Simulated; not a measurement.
Unnamed-code run on NiF₂ (I4_1/amd, 6 atoms in the cell): self-consistent single point.

Method: PBE (plane waves, PAW; the unnamed code).

```yaml
crystal:
  lattice:
    - [-1.85195, 1.85195, 4.65508]
    - [1.85195, -1.85195, 4.65508]
    - [1.85195, 1.85195, -4.65508]
  atoms:
    - { symbol: Ni, position: [0.50000, 0.50000, 0.00000], spin: 2.0 }
    - { symbol: Ni, position: [0.25000, 0.75000, 0.50000], spin: 2.0 }
    - { symbol: F, position: [0.29190, 0.29190, 0.00000] }
    - { symbol: F, position: [0.04190, 0.54190, 0.50000] }
    - { symbol: F, position: [0.45810, 0.95810, 0.50000] }
    - { symbol: F, position: [0.70810, 0.70810, 0.00000] }
```
(The spins are starting values, not results.)

Reference input (self-consistent single point, DFT, LDA (PW92)+U, plane waves, default PAW files made with PBE): basis.ecutwfc = 420 eV; kpoints.mp_grid.grid = 10 10 10; hamiltonian.xc = lda; hamiltonian.pseudopotentials = {kind: paw} (the program's default PAW files); hamiltonian.hubbard.sites = [{species: Ni, l: d, u_eff: 6.2}] eV; magnetization.spin_polarized = true; scf.occupations.method = methfessel_paxton; scf.occupations.width = 0.2 eV. This run's input differs from it in these lines:

Unnamed-code input:
```diff
@@ -16,7 +16,6 @@
 kpoints:
-  mp_grid: { grid: [10, 10, 10] }
+  mp_grid: { grid: [8, 8, 8] }
 hamiltonian:
-  xc: lda
+  xc: pbe
   pseudopotentials: { kind: paw }
-  hubbard: { sites: [{ species: Ni, l: d, u_eff: 6.2 }] }
 magnetization:
```

Output (repeated stretches shortened):

```
SCF iter   1: F=—  HF=-14918.563004 eV  |F-HF|=—  |Δ(HF+E_count)|=         —  Δρ=3.67e-1 (↑1.18e-1 ↓3.67e-1)  dr2=9.65e1  dr2_m=1.37e1  M=0.338 μB ∫|m|=0.339 μB  β_m=0.30  ethr=3.10e-3  ⟨swp⟩=5.5  Hψ=17974  notcnv=0  defer=7
Mixer restart at iter 1: flushing history
all-band conjugate gradients solve this SCF's bands
preconditioner: auto → Kerker (q_TF=auto, 2.729 Å⁻¹)
   [... lines left out ...]
SCF iter  14: F=—  HF=-14910.521797 eV  |F-HF|=—  |Δ(HF+E_count)|=   1.31e-8  S|Δr|=    0.00e0  Δρ=1.19e-5 (↑6.50e-6 ↓1.19e-5)  dr2=1.14e-7  dr2_m=5.62e-9  M=4.000 μB ∫|m|=4.039 μB  β_m=0.79  ethr=1.56e-10  ⟨swp⟩=10.4  Hψ=23917  notcnv=0
SCF iter  15: F=-14910.521797 eV  HF=-14910.521797 eV  |F-HF|=3.03e-9  |Δ(HF+E_count)|=  4.42e-10  S|Δr|=    0.00e0  Δρ=3.96e-6 (↑3.96e-6 ↓3.68e-6)  dr2=1.54e-8  dr2_m=2.95e-10  M=4.000 μB ∫|m|=4.039 μB  ethr=1.56e-10  ⟨swp⟩=4.6  Hψ=16396  notcnv=0
SCF 1 converged in 15 iterations: F = -14910.521797 eV  dr2 = 1.54e-8
WARN: an SCF from antiferromagnetic starting moments (-2.00, 2.00, 0.00, 0.00, 0.00, 0.00 Bohr magnetons, atom by atom) was not made, by what the run has read …
   [... lines left out ...]
Absolute magnetization: 4.0375 μB (∫|ρ↑−ρ↓|, with the PAW one-centre terms)
Free energy (F): -14910.521797 eV
Fermi energy:    8.700548 eV
   [... lines left out ...]
  atom   6  F      0.00000000     0.00000000     0.88268677
--- Stress (GPa, compression-positive) ---
       31.729346       0.000000       0.000000
        0.000000      31.729346       0.000000
       -0.000000      -0.000000      26.870540
  P = ⅓ Tr σ = 30.1097 GPa (301.097 kbar)
  The stress holds the Pulay correction. Without it, at fixed plane waves, as pw.x and ABINIT print it: P = 29.2893 GPa
```

The run converged in 15 iterations. 

The starting cell was generated: these elements placed on a structure prototype, without a prior relaxation; it need not be a known phase or ordering of this composition. Its lattice was rescaled by a random factor within 2.5 % of one. The magnetic order is the one reached from the typed start; others were not searched systematically. The program warned that, by what it read of turns of the moments, another magnetic order lies lower. With a pressure of about 30 GPa the cell is away from its equilibrium volume at this level. The unnamed code's pressure includes its estimate of the finite-basis (Pulay) stress. Without the estimate this run gives 29.29 GPa.

Cost on one core of a shared machine: roughly 30 s.
